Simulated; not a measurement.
Input:

```
ZnO
1.0
    3.38213     0.00000     0.00000
   -1.69107     2.92901     0.00000
    0.00000     0.00000     4.93564
Zn O
2 2
Direct
  0.33333   0.66667   0.98451
  0.66667   0.33333   0.48451
  0.33333   0.66667   0.39049
  0.66667   0.33333   0.89049
```

Method: PBE with spin-orbit coupling, rigid bands (plane waves, PAW). Condition of this run: biaxial stress in the c plane of -8.8 GPa (compression positive) (the target of the relaxation). Geometry: cell and atoms relaxed with PBEsol, then loaded as said.

Q: What conductivity effective mass do dilute electrons have at 300 K?

A: 0.156 (x), 0.156 (y), 0.177 (z) mₑ.

Q: Predict the hole conductivity mass (n e² τ/σ) at 300 K, by direction if it differs.

A: 1.71 (x), 1.71 (y), 3.6 (z) mₑ.

Q: And the band gap?

A: 0.81 eV at this level; semilocal functionals usually fall short of the measured gap.

Rigid bands, one relaxation time for all states, no polarons. Geometry: cell and atoms relaxed with PBEsol.
